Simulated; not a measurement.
A 16-atom cell of (Zr,Nb)N started in the rock salt structure, site fractions Zr 0.500, Nb 0.500, short-range order -0.17 in the first shell of the mixed sites (0 is random, a negative value favours unlike neighbours), space group Imma at the end, an ordered arrangement that its symmetry holds. The mixed sublattice has 8 sites.

The mixing enthalpy is taken against the end members in the rock salt type (which need not be the stable form of NbN), relaxed in the same cell and mesh, with NbN held in the symmetric form, which may not be a minimum.

Level of theory: PBE (plane waves to 420 eV, PAW). No spin–orbit coupling; the runs are not spin-polarised. Its k-point mesh 5×5×5, Fermi–Dirac width 0.05 eV.

| cell | energy at zero smearing (eV) |
|---|---|
| ZrN | -36570.454 |
| NbN | -39505.712 |
| NbZrN2 | -38038.067 |

**Question.** Work out the mixing enthalpy per mixed site and the interaction parameter Ω of a regular solution.

**Answer.** With x = 4/8 of the second end member, ΔH = [-38038.067 − 4/8 × (-36570.454) − 4/8 × (-39505.712)] / 8 = 2 meV against the separate end members. Ω = ΔH / x(1 − x) = 8 meV. Only one k-point mesh was run, and in metals its error can be as large as so small a mixing enthalpy. The result is therefore close to zero, with its sign unsettled.
